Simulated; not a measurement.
The structure below was relaxed with DFT with r2SCAN, PAW potentials and a 500 eV plane-wave cutoff, no spin-orbit coupling.

```yaml
crystal:
  lattice:
    - [0.00000, 1.89251, 1.89251]
    - [1.89251, 0.00000, 1.89251]
    - [1.89251, 1.89251, 0.00000]
  atoms:
    - { symbol: Ru, position: [0.00000, 0.00000, 0.00000] }
```

Question: Find the space group and the Wyckoff positions.

Answer: Space group Fm-3m (No. 225); a = b = c = 3.7850 Å, α = β = γ = 90.00°

```
atom  site  symmetry       x       y       z
----  ----  --------  ------  ------  ------
Ru      4a      m-3m  0.0000  0.0000  0.0000
```

No phonon test of stability was made. The final runs are not spin-polarised. The cell was made from Pd by this change: Pd → Ru; the result is a model cell. This is not the structure that Ru has at room temperature and ambient pressure.
